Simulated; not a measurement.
ZnO 24R (hcchhchc) (a stacking that need not occur in nature), space group R3m.

```
CELL_PARAMETERS angstrom
      3.27143     0.00000     0.00000
     -1.63572     2.83314     0.00000
      0.00000     0.00000    63.79308
ATOMIC_POSITIONS crystal
  Zn 0.00000 0.00000 0.99993
  O  0.00000 0.00000 0.03129
  Zn 0.66667 0.33333 0.04156
  O  0.66667 0.33333 0.07300
  Zn 0.33333 0.66667 0.08328
  O  0.33333 0.66667 0.11472
  Zn 0.00000 0.00000 0.12498
  O  0.00000 0.00000 0.15634
  Zn 0.33333 0.66667 0.16660
  O  0.33333 0.66667 0.19796
  Zn 0.00000 0.00000 0.20823
  O  0.00000 0.00000 0.23967
  Zn 0.66667 0.33333 0.24993
  O  0.66667 0.33333 0.28129
  Zn 0.00000 0.00000 0.29156
  O  0.00000 0.00000 0.32300
  Zn 0.33333 0.66667 0.33326
  O  0.33333 0.66667 0.36462
  Zn 0.00000 0.00000 0.37490
  O  0.00000 0.00000 0.40633
  Zn 0.66667 0.33333 0.41661
  O  0.66667 0.33333 0.44805
  Zn 0.33333 0.66667 0.45831
  O  0.33333 0.66667 0.48968
  Zn 0.66667 0.33333 0.49993
  O  0.66667 0.33333 0.53129
  Zn 0.33333 0.66667 0.54156
  O  0.33333 0.66667 0.57300
  Zn 0.00000 0.00000 0.58326
  O  0.00000 0.00000 0.61462
  Zn 0.33333 0.66667 0.62490
  O  0.33333 0.66667 0.65633
  Zn 0.66667 0.33333 0.66660
  O  0.66667 0.33333 0.69795
  Zn 0.33333 0.66667 0.70823
  O  0.33333 0.66667 0.73966
  Zn 0.00000 0.00000 0.74995
  O  0.00000 0.00000 0.78138
  Zn 0.66667 0.33333 0.79165
  O  0.66667 0.33333 0.82301
  Zn 0.00000 0.00000 0.83327
  O  0.00000 0.00000 0.86463
  Zn 0.66667 0.33333 0.87490
  O  0.66667 0.33333 0.90633
  Zn 0.33333 0.66667 0.91660
  O  0.33333 0.66667 0.94796
  Zn 0.66667 0.33333 0.95823
  O  0.66667 0.33333 0.98966
```

These are PBE (plane waves to 420 eV, PAW) values and carry that method's errors. Spin–orbit coupling is left out; PBE gaps are too small against experiment. Its k-point mesh 9×9×1, Fermi–Dirac width 0.01 eV.

Question: List the levels next to the gap at Γ of this cell's own (folded) zone, from the top of the valence band (the table ends after a fixed count of bands, which can cut a degenerate set).

Answer: 
```
band  E − E_v (eV)
----  ------------
v4          -0.012
v3          -0.012
v2           0.000
v1           0.000
c1           0.686
c2           0.910
c3           0.910
c4           1.331
```
